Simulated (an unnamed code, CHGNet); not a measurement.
# Lattice parameter c of LaBr3 (P6₃/m, No. 176) at several levels of theory

No measured value is used here.

```csv
level (code),value (Å)
CHGNet 0.3.0 (CHGNet),[?]
LDA (unnamed code),4.417
PBE (unnamed code),4.501
PBEsol (unnamed code),4.451
PBE-D3(BJ) (unnamed code),[?]
PBE-D4 (unnamed code),4.497
r²SCAN-D4 (unnamed code),[?]
r²SCAN+rVV10 (unnamed code),4.506
HSE06 (unnamed code),4.505
```

**Question.** What belongs in the gaps?

**Answer.** 
- CHGNet 0.3.0 (CHGNet), value (Å): 4.564
- PBE-D3(BJ) (unnamed code), value (Å): 4.492
- r²SCAN-D4 (unnamed code), value (Å): 4.521

Cutoffs and k meshes differ between the levels. The unnamed code's density-functional and Hartree–Fock values are scalar-relativistic unless marked +SOC, with PAW data made under PBE.

Machine-learned potentials (CHGNet 0.3.0) are trained on DFT data, which may include these solids.
